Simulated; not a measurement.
**Effect of uniaxial stress, 2 GPa compression along x on ZnS**

The parent structure is ZnS in the wurtzite structure (space group P6_3mc, No. 186; a = 3.845 Å, c = 6.306 Å). Axes: x lies along a and z along c of the hexagonal cell.

It is then changed as follows: uniaxial stress, 2 GPa compression along x; all other stress components relax to zero.

All numbers come from DFT with PBE, PAW potentials and a 420 eV plane-wave cutoff, no spin-orbit coupling, earlier PAW set. k-mesh 10×10×5 (Γ-centred); smearing 0.05 eV (Fermi–Dirac).

```json
[
 {"quantity": "volume per atom", "base": "20.19 Å³", "changed": "19.99 Å³", "shift": "-0.20 Å³"},
 {"quantity": "space group", "base": "P6_3mc (No. 186)", "changed": "Cmc2_1 (No. 36)", "shift": "–"},
 {"quantity": "energy relative to the base (free energy F)", "base": "0 meV/atom", "changed": "+2.7 meV/atom", "shift": "+2.7 meV/atom"},
 {"quantity": "band gap", "base": "2.07 eV", "changed": "2.01 eV", "shift": "-0.06 eV"},
 {"quantity": "gap character", "base": "direct at Γ", "changed": "direct at Γ", "shift": "–"},
 {"quantity": "electron mass (principal values)", "base": "0.16, 0.18, 0.18 mₑ (at Γ)", "changed": "0.15, 0.18, 0.19 mₑ (at Γ)", "shift": "–"},
 {"quantity": "hole mass (principal values)", "base": "–", "changed": "0.17, 1.7, 1.7 mₑ (at Γ)", "shift": "–"},
 {"quantity": "valence-band top at Γ (three highest levels, from the VBM)", "base": "0.00, 0.00, -0.07 eV", "changed": "0.00, -0.13, -0.20 eV", "shift": "–"},
 {"quantity": "strain response (xx, yy, zz)", "base": "–", "changed": "(−2.17, +0.83, +0.37) %", "shift": "–"},
 {"quantity": "secant Young's modulus along x", "base": "–", "changed": "92 GPa", "shift": "–"},
 {"quantity": "mean lateral Poisson ratio", "base": "–", "changed": "0.28", "shift": "–"}
]
```

Cost of the whole job for the changed cell (relaxation, final SCF and bands): around 3 core-minutes (rough).

Effective masses come from finite differences of ±0.01 Å⁻¹. Beyond what the load breaks, stability against distortions was not tested. k-point labels follow each cell's own Brillouin zone.
